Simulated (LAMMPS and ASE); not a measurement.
Interatomic potentials scored against PBE on 6 thermal frames of Mo (bcc), 54 atoms, from CHGNet MD at 300 K and 0 GPa (started from the crystal; by its diffusion the run was solid).

Reference: DFT, PBE, plane waves, the unnamed code's default PAW set, run with the unnamed code at one k-point, whose own sampling error enters the misses (most for metals); rms force 0.85 eV/Å, static pressure -1.1 GPa, which carries the basis error of a finite cutoff. Potentials ran in LAMMPS and ASE. The frames were drawn by MD with CHGNet 0.3.0, so they lie where that potential goes, which can favour it. The MPtrj networks were trained on PBE and PBE+U, and their training set holds relaxations of crystals, many of these compositions among them. Potentials trained on another functional, or fitted to measurement, also carry the gap between that and the reference.

- CHGNet r2SCAN: CHGNet transfer-learned on r2SCAN data
- CHGNet 0.3.0: CHGNet 0.3.0, trained on MPtrj (PBE and PBE+U)
- MEAM MoCoNiVFeAlCr_2nn.meam: classical MD, LAMMPS pair style meam, file MoCoNiVFeAlCr_2nn.meam
- MEAM library.meam-Mo: classical MD, LAMMPS pair style meam, file library.meam (library.meam-Mo)
- SNAP Mo_Chen_PRM2017.snap: classical MD, LAMMPS pair style snap, file Mo_Chen_PRM2017.snap
- SevenNet-0: SevenNet-0, trained on MPtrj
- SevenNet-l3i5: SevenNet-l3i5, trained on MPtrj
- fitted Lennard-Jones: Lennard-Jones 12-6 pair potential, with sigma and epsilon fitted to these very forces
- MoS.rebomos: classical MD, LAMMPS pair style rebomos, file MoS.rebomos (outside the ground it was made for)
- SNAP Mo_Zuo_JPCA2020.snap: classical MD, LAMMPS pair style snap, file Mo_Zuo_JPCA2020.snap
- SNAP Mo_Zuo_JPCA2020.quadratic.snap: classical MD, LAMMPS pair style snap, file Mo_Zuo_JPCA2020.quadratic.snap

| potential | force RMSE (eV/Å) | RMSE over rms force | force correlation | relative energy RMSE (meV/atom) | static pressure miss (GPa) |
|---|---|---|---|---|---|
| CHGNet r2SCAN | 0.63 | 0.75 | 0.96 | 7.1 | -4.0 |
| CHGNet 0.3.0 | 0.51 | 0.60 | 0.97 | 5.5 | +0.9 |
| MEAM MoCoNiVFeAlCr_2nn.meam | 0.83 | 0.98 | 0.92 | 5.3 | -1.1 |
| MEAM library.meam-Mo | 0.50 | 0.59 | 0.85 | 1.6 | -1.2 |
| SNAP Mo_Chen_PRM2017.snap | 0.22 | 0.26 | … | 2.5 | +1.1 |
| SevenNet-0 | 0.52 | 0.61 | … | 5.9 | +2.2 |
| SevenNet-l3i5 | 0.41 | 0.48 | 0.96 | 4.1 | +1.2 |
| fitted Lennard-Jones | 0.45 | 0.53 | 0.85 | 5.6 | … |
| MoS.rebomos | 0.34 | 0.40 | 0.96 | 2.8 | -0.1 |
| SNAP Mo_Zuo_JPCA2020.snap | 0.16 | 0.19 | 0.99 | 1.6 | … |
| SNAP Mo_Zuo_JPCA2020.quadratic.snap | 0.15 | 0.17 | … | 1.1 | +3.0 |

Problem. Fill in the missing entries.

Solution. 
- SNAP Mo_Zuo_JPCA2020.snap, static pressure miss (GPa): +1.3
- SevenNet-0, force correlation: 0.91
- fitted Lennard-Jones, static pressure miss (GPa): +10.0
- SNAP Mo_Chen_PRM2017.snap, force correlation: 0.97
- SNAP Mo_Zuo_JPCA2020.quadratic.snap, force correlation: 0.99
